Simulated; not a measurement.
**(Si,Sn): SnSi**

A 16-atom cell of (Si,Sn) started in the diamond structure, site fractions Si 0.500, Sn 0.500, short-range order 0.00 in the first shell of the mixed sites (0 is random, a negative value favours unlike neighbours), space group P1 at the end.

The mixing enthalpy is taken against the end members in the diamond type, relaxed in the same cell and mesh.

Levels used, each named beside its values: PBE (plane waves to 420 eV, PAW); HSE06 (plane waves to 420 eV, PAW). Geometries and values that name no level are of the first. No spin–orbit coupling. Its k-point mesh 4×4×4, Fermi–Dirac width 0.01 eV. HSE06 ran on meshes of its own (3×3×3); its edges and gaps are taken over the mesh and over extra points off it, mostly where PBE has its edges.

The volume per atom is 27.83 Å³, the Si–Sn bonds is 2.641 Å on average, from 2.580 to 2.719 (16) and the Sn–Sn bonds comes out as 2.770 Å on average, from 2.734 to 2.804 (8). The Si–Si bonds is 2.469 Å on average, from 2.400 to 2.507 (8) and the mixing enthalpy per site of the mixed sublattice is 178 meV. The departure of the mean lattice parameter from Vegard's line comes out as under 0.15 %, inside the noise of the relaxations and the PBE gap over the mesh and listed points off it comes out as closed or nearly so. The HSE06 gap (3×3×3 mesh) is 0.17 eV.

```xyz
16
Lattice="-0.0465 6.0635 6.0804 6.0160 -0.0153 6.0498 6.0259 6.0432 -0.0255" Properties=species:S:1:pos:R:3 pbc="T T T"
Sn     0.0129    -0.0059    -0.1530
Sn     3.1089     2.9247    -0.1012
Si     3.0888     0.0746     3.1000
Sn     5.9477     2.9164     3.0817
Si    -0.0172     3.0248     3.1863
Si     2.9703     6.0499     3.1826
Si     2.9750     3.0185     5.9100
Si     5.9159     6.1218     5.9651
Sn     1.4978     1.5278     1.6652
Sn     4.4362     4.6421     1.5937
Si     4.3475     1.5131     4.5511
Sn     7.5239     4.6767     4.5315
Si     1.5461     4.4519     4.4848
Si     4.5746     7.4858     4.4664
Sn     4.4887     4.5417     7.5740
Sn     7.5603     7.4927     7.4851
```
